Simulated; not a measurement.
# Ir: tensor shear ε_xy = +1.14 %

Start from Ir in the fcc (Cu type) structure (space group Fm-3m, No. 225; a = 3.872 Å; relaxed with 0.1 eV smearing). Axes: x, y, z lie along the cube axes.

Modification: a pure shear with ε_xy = ε_yx = 0.0114; the atoms relax in the strained cell.

All numbers come from Kohn–Sham DFT with the PBE functional, run with PAW and 420 eV plane waves, spin-orbit coupling left out. Settings: 29×29×29 k-points, 0.1 eV Fermi–Dirac smearing.

* **Volume per atom**: 14.51 Å³ (base 14.51 Å³)
* **Space group**: Immm (No. 71) (base Fm-3m (No. 225))
* **Shortest interatomic distance**: 270.6 pm (base 273.8 pm)
* **Energy relative to the base (free energy F)**: +6.0 meV/atom
* **Pressure (mean of the normal stresses, compression positive)**: 0.2 GPa (base 0.0 GPa)
* **Band gap**: zero (base zero)
* **Stress (xx, yy, zz, yz, xz, xy; compression positive)**: (0.4, 0.4, 0.0, 0.0, 0.0, -5.8) GPa

Final structure:

```
Ir
1.0
    0.02207     1.93579     1.93579
    1.93579     0.02207     1.93579
    1.95785     1.95785     0.00000
Ir
1
Direct
  0.00000   0.00000   0.00000
```

Cost of the whole job for the changed cell (relaxation, final SCF and bands): around 100 core-seconds (rough).

Stability against distortions was not tested. All final runs are without spin polarisation.
